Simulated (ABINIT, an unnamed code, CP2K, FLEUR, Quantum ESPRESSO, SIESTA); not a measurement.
Code comparison for CsI (P1, 2 atoms in the cell)

Self-consistent single point, at a second geometry (lattice scaled by 0.98). First geometry:

```yaml
crystal:
  lattice:
    - [4.66521, 0.00000, 0.00000]
    - [0.00000, 4.66521, 0.00000]
    - [0.00000, 0.00000, 4.66521]
  atoms:
    - { symbol: Cs, position: [0.99723, 0.00291, 0.00239] }
    - { symbol: I, position: [0.50277, 0.49710, 0.49761] }
```

Shared settings, as the unnamed code writes them: kpoints.mp_grid.grid = 5 5 5; scf.occupations.method = fixed. Potentials and cutoffs stand in the table.

```
code                                                                                                                                model  ΔF from the first geometry (meV/atom)  pressure (GPa)  largest force (eV/Å)  gap on the mesh (eV)           cutoff
----------------  -----------------------------------------------------------------------------------------------------------------------  -------------------------------------  --------------  --------------------  --------------------  ---------------
FLEUR                                                                        PBE, all-electron FLAPW (FLEUR), scalar-relativistic valence                                    6.6               –                 0.033                 3.953  Kmax 3.8 1/bohr
Quantum ESPRESSO                                                          PBE, PseudoDojo standard norm-conserving (PBE) pseudopotentials                                    6.1            0.69                 0.032                 3.915            70 Ry
SIESTA            GGA PBE, numerical atomic orbitals DZP, PseudoDojo PBE standard norm-conserving potentials (rewritten from UPF to PSML)                                   14.4            1.15                 0.041                 3.720      grid 300 Ry
CP2K                                                              PBE, GPW, DZVP-MOLOPT-SR-GTH basis, GTH-PBE potentials (GTH_POTENTIALS)                                    8.1            0.83                 0.035                 3.897      grid 500 Ry
unnamed                                                                                                                    PBE, PAW files                                    6.4            0.71                 0.033                 3.922          default
ABINIT                                                           PBE, norm-conserving pseudopotentials (PseudoDojo nc-sr-05 PBE standard)                                    6.1            0.69                 0.032                 3.915            35 Ha
```

A dash marks a value that a program does not give, or that is left out as unsure.

Gaps are read on the mesh.

On the unnamed code's run: spin-orbit coupling is off.

The spread over the programs that give each value: ΔF from the first geometry within 8.3 meV/atom; pressure within 0.46 GPa; largest force within 0.009 eV/Å; gap on the mesh within 0.233 eV.

SIESTA and CP2K use small atom-centred bases, whose incompleteness enters pressures, forces and empty levels differently from a plane-wave cutoff. FLEUR treats all electrons, but the usual bases taken here (sphere radii, linearisation, local orbitals, empty states) were not tested for convergence, so the values are no reference for the others. The unnamed code's pressure is given at a fixed set of plane waves, as the other plane-wave codes print theirs. In the gap, SIESTA (by 0.195) lies more than 0.12 eV from the median of the plane-wave programs.

The starting cell comes from a database of computed structures (which also holds hypothetical and non-ambient phases and stackings), without a prior relaxation at this level. Its atoms were displaced at random from the sites of space group no. 221. For this run, on top of that: lattice scaled by 0.98.

Left out of this page: GPAW (unsound by tests on forces, stress, charge or solver warnings); Elk (failed or unconverged).

Keys are those of the unnamed code.
